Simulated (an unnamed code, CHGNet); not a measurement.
Segregation of C: Si (diamond structure), Σ13 (510) [001] symmetric tilt

One C atom replaces one Si atom in a bicrystal of 80 atoms (one solute to 76 Å² of one boundary, a high coverage); atoms relaxed, cell held. Energies count from the site farthest from both boundaries, which lies only 5.4 Å away; negative means that the solute is drawn to the site. The cell is neutral, and spin is allowed where the electrons are odd. 

Levels: PBE (unnamed code, plane waves, PAW) and the machine-learned potential CHGNet 0.3.0. No spin-orbit coupling.

```json
[
 {"distance (Å)": "0.06", "PBE (eV)": "1.55", "CHGNet (eV)": "0.69"},
 {"distance (Å)": "0.79", "PBE (eV)": "2.06", "CHGNet (eV)": "1.16"},
 {"distance (Å)": "1.05", "PBE (eV)": "0.57", "CHGNet (eV)": "0.27"},
 {"distance (Å)": "2.15", "PBE (eV)": "1.01", "CHGNet (eV)": "0.48"},
 {"distance (Å)": "5.43", "PBE (eV)": "0.00", "CHGNet (eV)": "0.00"}
]
```
